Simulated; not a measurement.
## OH on the 1x1 (111) surface of fluorite (cut with top plane F), one in a 2x2 cell, started at the site 'top F'

Host crystal: fluorite, with a band gap (PBE, scalar-relativistic without spin-orbit coupling).

Computed with r2SCAN, at the PBE geometry and the start's symmetry (plane waves to 500 eV, PAW).

Set-up: 38 atoms, 8.0 Å thick at the start under the adsorbate (thin: gaps and levels are the slab's own); mesh 3x3x1; 0.01 eV smearing; dipole correction on; single point; no symmetry held, on the structure that PBE left; spin-polarised, ending with about 1.0 μB a cell; orders that need a larger cell were not tried, no spin-orbit, no U, no dispersion correction. The program's check for a lower electronic state was not made. It is one chosen start, not shown to be the lowest state of the adsorbate.

The adsorption energy against H2O(g) − ½ H2(g) at the same level is 2.48 eV and the gap of the slab on its k-mesh is 2.73 eV. The highest filled level below the top vacuum level is 7.72 eV and the change of the step from the bottom to the top vacuum level, against the clean slab is -0.37 eV. The height of the binding atom over the mean of the host atoms within 0.3 Å of the top one is 1.508 Å and the magnetic moment of the cell is 1.00 μB. The nearest host atoms of the binding atom comes out as F at 2.20 Å, Ca at 2.43 Å, F at 3.03 Å and the note comes out as in the relaxation the adsorbate left its starting site by 1.5 Å.

A negative adsorption energy means that the adsorbate is more stable on the surface than in its reference.
